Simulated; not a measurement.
One thermal frame of Al3Sc (Cu3Au type, fully ordered), cell Sc8Al24, with the crystal as the starting point [in the run: it stayed crystalline; mean temperature 1210 K (target 1190 K); density 2.86 g/cm³, volume +6 % from the start crystal's], 1190 K, computed (plane waves, PAW) at several levels on the same positions and k-sampling (2x2x2 mesh shifted by half a step); no spin polarisation or spin-orbit coupling.

The frame comes from MD with PBE. The base level is PBE (cutoff 420 eV), whose static pressure on this k-sampling is -0.4 GPa. On the run's last frame a denser k-mesh moved the forces by 0.041 eV/Å rms, the static pressure by 0.08 GPa and the free energy by 7 meV/atom, which is about how far such values are converged. That check is the base level's. Differences between levels on one k-sampling err less than the absolute values. Cutoffs of the other levels: 500 eV for r2SCAN, the files' default (420 eV for most) otherwise. Volume per atom 18.30 Å³.

```tsv
level	static pressure less the base's (GPa)	rms force change from the base (eV/Å)	cost
PBE	0	0	(base)
r2SCAN	…	…	(not compared)
```

Task: What belongs in the gaps?

Result: 
- r2SCAN, static pressure less the base's (GPa): -1.3
- r2SCAN, rms force change from the base (eV/Å): 0.05

The program is a first-principles code.
